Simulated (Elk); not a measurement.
```
CaO
1.0
    0.00000     2.41222     2.41222
    2.41222     0.00000     2.41222
    2.41222     2.41222     0.00000
Ca O
1 1
Direct
  0.01036   0.01036   0.98964
  0.50000   0.50000   0.50000
```

Method of the run: PBE, all-electron FP-LAPW, Elk's shipped species files, APW+lo basis with extra local orbitals run with Elk.

The set-up and first iterations of an Elk log for CaO (I4mm, 2 atoms in the cell):

```
│ Elk code version 10.2.4 │

All units are atomic (Hartree, Bohr, etc.)

│ Ground-state run starting from atomic densities │

Lattice vectors :
   0.000000000       4.558425704       4.558425704
   4.558425704       0.000000000       4.558425704
   4.558425704       4.558425704       0.000000000

Unit cell volume      :    189.4412881
Brillouin zone volume :    1.309377781

Muffin-tin inner radius fraction :   0.1000000000E-01

Nuclei treated as point charges

Species :    1 (Ca)
 parameters loaded from : Ca.in
 name : calcium
 nuclear charge    :   -20.00000000
 electronic charge :    20.00000000
 atomic mass :    73057.72469
 muffin-tin radius :    2.400000000
 number of radial points in muffin-tin :    497
 atomic positions (lattice), magnetic fields (Cartesian) :
   1 :   0.00000000  0.00000000  0.00000000    0.00000000  0.00000000  0.00000000

Species :    2 (O)
 parameters loaded from : O.in
 name : oxygen
   [... lines left out ...]
Maximum |G+k| for APW functions       :    5.533333333
Maximum (1/2)|G+k|²                   :    15.30888889
Maximum |G| for potential and density :    14.00000000
 potential will be trimmed for |G| > 2 gkmax
Constant for pseudocharge density :    8
Radial integration step length :    4

G-vector grid sizes :     30    30    30
Number of G-vectors :     8801

Maximum angular momentum used for
 APW functions                      :    8
 outer part of muffin-tin           :    6
 inner part of muffin-tin           :    2

Total nuclear charge    :   -28.00000000
Total core charge       :    12.00000000
Total valence charge    :    16.00000000
Total excess charge     :    0.000000000
Total electronic charge :    28.00000000

Effective Wigner radius, rₛ :    1.173300707

Number of empty states         :    8
Total number of valence states :   16
Total number of core states    :   12

Conduction state local-orbitals added automatically
Total number of local-orbitals :  135

Exchange-correlation functional :     20     0     0
 Perdew-Burke-Ernzerhof, Phys. Rev. Lett. 77, 3865 (1996)
 gradient requirement :    1
 generalised gradient approximation (GGA)

Smearing type :    3
 Fermi-Dirac
Smearing width :   0.7349860000E-03
Effective electronic temperature (K) :    232.0902224

Mixing type :    3
 Broyden mixing, J. Phys. A: Math. Gen. 17, L317 (1984)

Kohn-Sham potential initialised from atomic data
│ Self-consistent loop started │
│ Loop number : 1 │
 total energy                :     -764.888465016
│ Loop number : 2 │
 total energy                :     -764.067724127
RMS change in Kohn-Sham potential (target) :    1.108198282     (  0.1000000000E-05)
Absolute change in total energy (target)   :   0.8207408896     (  0.1000000000E-03)
│ Loop number : 3 │
 total energy                :     -764.120273209
RMS change in Kohn-Sham potential (target) :    1.100843975     (  0.1000000000E-05)
Absolute change in total energy (target)   :   0.1526361401     (  0.1000000000E-03)
│ Loop number : 4 │
 total energy                :     -764.955311295
RMS change in Kohn-Sham potential (target) :   0.8365217599     (  0.1000000000E-05)
Absolute change in total energy (target)   :   0.7968790506     (  0.1000000000E-03)
│ Loop number : 5 │
 total energy                :     -5270.97299551
RMS change in Kohn-Sham potential (target) :    115.3704636     (  0.1000000000E-05)
Absolute change in total energy (target)   :    4506.216904     (  0.1000000000E-03)
│ Loop number : 6 │
 total energy                :     -47678.1807677
RMS change in Kohn-Sham potential (target) :    1182.257930     (  0.1000000000E-05)
Absolute change in total energy (target)   :    43533.76200     (  0.1000000000E-03)
│ Loop number : 7 │
 total energy                :     -356.559888621
RMS change in Kohn-Sham potential (target) :    29.29532911     (  0.1000000000E-05)
   [... lines left out ...]
```

**Question.** Will this run converge, and how will it end?

**Answer.** The run ended unconverged after 200 iterations. It gives no final result for the task that was set. The log goes on:

```
Absolute change in total energy (target)   :    6832.023860     (  0.1000000000E-03)
│ Loop number : 134 │
 total energy                :      2158.60565365
   [... lines left out ...]
RMS change in Kohn-Sham potential (target) :    4259.500860     (  0.1000000000E-05)
Absolute change in total energy (target)   :    113440.9077     (  0.1000000000E-03)
│ Loop number : 198 │
 total energy                :      40757.0683066
RMS change in Kohn-Sham potential (target) :    2485.924422     (  0.1000000000E-05)
Absolute change in total energy (target)   :    12345.04892     (  0.1000000000E-03)
│ Loop number : 199 │
 total energy                :      16711.5908348
RMS change in Kohn-Sham potential (target) :    1032.839901     (  0.1000000000E-05)
Absolute change in total energy (target)   :    20959.21524     (  0.1000000000E-03)
│ Loop number : 200 │
Reached self-consistent loops maximum

Energies :
 Fermi                       :     -7660.62163673
 total energy                :      5520.76153640

Density of states at Fermi energy :    100.7829728
 (states/Hartree/unit cell)

Estimated indirect band gap :    483.6131890
 from k-point      5 to k-point      9
Estimated direct band gap   :    1172.355372
 at k-point      9

Charges :
 core                        :    12.00000000
 valence                     :    16.00000000
 interstitial                :    9.046089848
 muffin-tins (core leakage)
  species :    1 (Ca)
   atom    1                 :    14.89066191     (  0.6205805256E-06)
  species :    2 (O)
   atom    1                 :    4.063248242     (  0.1268468552E-07)
 total in muffin-tins        :    18.95391015
 total calculated charge     :    11.99999937
 total charge                :    28.00000000
 error                       :    16.00000063

│ Self-consistent loop stopped │
```

The starting cell has typed, rounded lattice constants, without a prior relaxation at this level. Its lattice was rescaled by up to half a per cent. One atom was moved a little off its site on purpose. Values depend on the basis (sphere radii, cutoffs, local orbitals), which need not be converged. The integrated charge is 12 electrons instead of 28: all 16 valence electrons are missing, so the last energies and gaps mean nothing. Eigenvalues fell far below the lowest linearisation energy, a sign of spurious (ghost) states.

The run was DFT, PBE, all-electron FP-LAPW, Elk's shipped species files, APW+lo basis with extra local orbitals. Main settings of its input:

| key | value |
|---|---|
| xctype | 20 |
| rgkmax | 11.62 |
| stype | 3 |
| swidth | 0.000734986 Ha |
| ngridk | 3 3 3 |
| gmaxvr | 14 1/bohr |
| nxlo | 2 |
| lorbcnd | true |
| lmaxi | 2 |

The values printed at the end are those of a diverged run, and no result for CaO.
